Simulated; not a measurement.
Unnamed-code run on HgF2 (Fm-3m, 3 atoms in the cell): self-consistent single point

Computed with LDA (PW92), default PAW files made with PBE (plane waves; the unnamed code).

This input was run:

Unnamed-code input:
```yaml
crystal:
  lattice:
    - [0.00000000, 2.79207100, 2.79207100]
    - [2.79207100, 0.00000000, 2.79207100]
    - [2.79207100, 2.79207100, 0.00000000]
  atoms:
    - { symbol: Hg, position: [0.00000000, 0.00000000, 0.00000000] }
    - { symbol: F, position: [0.75000000, 0.75000000, 0.75000000] }
    - { symbol: F, position: [0.25000000, 0.25000000, 0.25000000] }
basis:
  ecutwfc: 420.0
kpoints:
  mp_grid: { grid: [8, 8, 8] }
hamiltonian:
  xc: lda
  pseudopotentials: { kind: paw }
scf:
  occupations: { method: fixed }
output:
  forces: true
  eigenvalues: true
  stress: true
```

Output, abridged:

```
WARN dft: RAYON_NUM_THREADS=1 ignored (pool sized by the plan → 1); use --threads N
Pseudopotentials: kind: paw
Pseudopotential: Hg, paw, valence charge 20
Pseudopotential: F, paw, valence charge 7
Crystal: 3 atoms, lattice volume = 43.532 Å³
Basis set: ecut = 420 eV, 869 PW (Γ)
Bands: 21, of which v1, the nominal top of the filled ones, is band 17 counted from 1 (16 counted from 0)
Symmetry: 48 space group operations
Space group: Fm-3m (ITA 225), of the structure as read, at distance tolerance 3.5e-5 Å
k-points: 29 of 512
PAW frozen core: Hg, regenerated for the run's functional, and the local potential with it
PAW frozen core: F, regenerated for the run's functional, and the local potential with it
Initial density: superposition of atomic densities (neutral atoms: chi_scale 0, normalization atom), corrected by the library's trained network
Initial wavefunctions: pseudopotential atomic-orbital guess
Eigensolver: davidson
Functional: x = slater, c = lda
SCF iter   1: F=—  HF=-15108.547118 eV  |F-HF|=—  |Δ(HF+E_count)|=         —  Δρ=2.27e-2  dr2=1.62e-1  ethr=1.77e-3  ⟨swp⟩=4.6  Hψ=2218  notcnv=0  defer=54
all-band conjugate gradients solve this SCF's bands
preconditioner: auto → none
SCF iter   2: F=—  HF=-15108.520650 eV  |F-HF|=—  |Δ(HF+E_count)|=   2.65e-2  Δρ=1.53e-2  dr2=6.15e-2  ethr=4.77e-4  ⟨swp⟩=2.0  Hψ=1280  notcnv=0  defer=54
SCF iter   3: F=—  HF=-15108.503314 eV  |F-HF|=—  |Δ(HF+E_count)|=   1.73e-2  Δρ=2.06e-3  dr2=9.06e-4  ethr=1.81e-4  ⟨swp⟩=2.0  Hψ=1022  notcnv=0  defer=55
SCF iter   4: F=—  HF=-15108.503007 eV  |F-HF|=—  |Δ(HF+E_count)|=   3.08e-4  Δρ=7.55e-4  dr2=7.72e-5  ethr=2.66e-6  ⟨swp⟩=1.1  Hψ=820  notcnv=0  defer=48
SCF iter   5: F=—  HF=-15108.502978 eV  |F-HF|=—  |Δ(HF+E_count)|=   2.87e-5  Δρ=2.02e-5  dr2=9.56e-8  ethr=2.27e-7  ⟨swp⟩=2.0  Hψ=1102  notcnv=0
SCF iter   6: F=-15108.502978 eV  HF=-15108.502978 eV  |F-HF|=1.35e-10  |Δ(HF+E_count)|=   1.32e-8  Δρ=2.62e-6  dr2=1.41e-9  ethr=2.81e-10  ⟨swp⟩=4.6  Hψ=2388  notcnv=0
SCF 1 converged in 6 iterations: F = -15108.502978 eV  dr2 = 1.41e-9
SCF converged after 6 iterations
Free energy (F): -15108.502978 eV
Harris-Foulkes:  -15108.502978 eV  (|F-HF|=1.35e-10)
Internal energy: -15108.502978 eV  (E = F + TS)
E sigma→0 (E₀):  -15108.502978 eV
Fermi energy:    6.125666 eV
--- Per-component energies (eV) ---
  E_band       = -510.480594
  E_kinetic    = 1007.715894
  E_local      = -3867.978609  (includes V_loc(G=0)·N_el)
  E_nonlocal   = 236.560749
  E_hartree    = 1575.307531
  E_xc         = -370.739743
  E_vxc        = -458.482863  (∫ρ·V_xc dr)
  E_paw        = -10029.577923  (= ΣΔE_a)
  E_vpaw       = -578.915256  (= ΣTr[D̂ρ^β])
  E_aug_tail   = 0.004616  (compensation charges beyond the density's cutoff)
  E_ewald      = -3660.598090
  E_core_change = 0.802596  (= ΣΔE_core)
  E_smearing   = -0.000000  (= −TS)
  E_closure    = -0.000000  (closes the sum)
  Σ components = -15108.502978   (vs F -15108.502978, Δ=0.00e0)
--- Forces (eV/Å), atoms counted from 1 ---
  atom   1  Hg    -0.00000000     0.00000000    -0.00000000
   [... zero for the other atoms too ...]
  max |Σ_I F_I| component: 1.16e-17 eV/Å
--- Stress (GPa, compression-positive) ---
       -7.110675      -0.000000       0.000000
        0.000000      -7.110675      -0.000000
        0.000000      -0.000000      -7.110675
  P = ⅓ Tr σ = -7.1107 GPa (-71.107 kbar)
  The stress holds the Pulay correction. Without it, at fixed plane waves, as pw.x and ABINIT print it: P = -7.9144 GPa
--- Band table (eV; the first three rows and the last of 29) ---
  k-point 0: bands = ["-105.2441", "-53.6047", "-53.6047", "-53.6047", "-14.4739", "-13.5546", "1.0867", "1.0867", "1.0867", "2.9227", "2.9227", "4.7009", "4.7009", "4.7009", "6.1257", "6.1257", "6.1257", "6.8206", "17.5756", "17.5756", "17.5756"]
  k-point 1: bands = ["-105.2441", "-53.6050", "-53.6047", "-53.6047", "-14.4301", "-13.5902", "1.1563", "1.1563", "1.2673", "2.8775", "2.8775", "4.1458", "4.6714", "4.6714", "5.9076", "6.0840", "6.0840", "7.5274", "16.6387", "17.7767", "17.7767"]
  k-point 2: bands = ["-105.2441", "-53.6057", "-53.6049", "-53.6049", "-14.3121", "-13.6865", "1.3234", "1.3234", "1.7732", "2.8229", "2.8229", "3.3413", "4.5062", "4.5062", "5.2630", "6.0268", "6.0268", "8.8057", "15.3566", "18.2857", "18.2857"]
  k-point 28: bands = ["-105.2441", "-53.6061", "-53.6061", "-53.6055", "-13.9606", "-13.9606", "1.5500", "1.6902", "2.4033", "2.4990", "2.4990", "3.2326", "4.0199", "4.6407", "4.6407", "5.0251", "6.0034", "11.1217", "16.4140", "16.4140", "16.5837"]
```

The run converged in 6 iterations.

The starting cell comes from a database of computed structures (which also holds hypothetical and non-ambient phases and stackings), without a prior relaxation at this level. Its lattice was rescaled by up to half a per cent. Spin-orbit coupling is off. With a pressure of about -7 GPa the cell is away from its equilibrium volume at this level. The unnamed code's pressure includes its estimate of the finite-basis (Pulay) stress. Without the estimate this run gives -7.91 GPa.
